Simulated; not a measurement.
Base system: ZnSe in the zinc blende structure (space group F-43m, No. 216; a = 5.733 Å). Axes: x, y, z lie along the cube axes.

Level of theory: PBE (PAW; 420 eV plane waves; scalar-relativistic without spin-orbit coupling).

The change: compressive biaxial strain of 3.98 % in the plane normal to [001], as in epitaxy on a mismatched substrate; the out-of-plane cell vector and the atoms relax.

Problem. Estimate the effect on the ratio −ε⊥/ε∥.

Solution. The ratio −ε⊥/ε∥ comes out as 1.11.

Stability against distortions was not tested.
